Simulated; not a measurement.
How the lattice parameter a of Sc3InN (Pm-3m, No. 221, 5 atoms in the cell; start mp-31055) moves with the method

No measured value is used here.

Question: Put these levels in order of the lattice parameter a that they give for Sc3InN (Pm-3m, No. 221, 5 atoms in the cell; start mp-31055), smallest first: LDA, PBE, PBEsol.

Answer: LDA (4.369 Å), PBEsol (4.416 Å), PBE (4.470 Å)

PBE, PBEsol, LDA: the relaxation could not lower the start's symmetry, so the cell can be a saddle point above a distorted one. The program's density-functional and Hartree–Fock values are scalar-relativistic unless marked +SOC, with PAW data made under PBE.

A start named mp-… is a Materials Project structure, which need not be a measured phase.
